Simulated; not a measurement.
C on the 1x1 (111) surface of fcc Au (the real clean face reconstructs), one in a 2x2 cell, energies for each (29.9 Å²). Energies are against an atom of graphite, without zero-point or thermal terms; each row is named by its start.

Computed with PBE (plane waves to 420 eV, PAW).

Set-up: 17 atoms, 7.2 Å thick at the start under the adsorbate (thin: gaps and levels are the slab's own); mesh 6x6x1; 0.1 eV smearing; dipole correction on; 8 atoms held, the rest relaxed; each run with such symmetry as its start has; spin-polarised, no spin-orbit, no U, no dispersion correction.

A negative adsorption energy means that the adsorbate is more stable on the surface than in its reference. Starts that drift may end in the same place. Heights count from the host atoms within 0.3 Å of the top one.

```tsv
starting site	E_ads (eV)	height (Å)	nearest host atom (Å)	bonded to	Δ work function (eV)	lateral drift (Å)	moment (μB)
top Au	5.44	1.98	Au 1.85	Au	0.57	0.0	0.0
hollow Au-Au-Au over Au at depth 2.4 Å	3.56	0.98	Au 2.00	3 Au	0.33	0.0	0.0
hollow Au-Au-Au over Au at depth 4.8 Å	3.37	0.97	Au 2.00	3 Au	0.35	0.0	0.0
bridge Au-Au (span 2.9 Å)	3.37	0.98	Au 2.00	3 Au	0.35	0.8	0.0
```
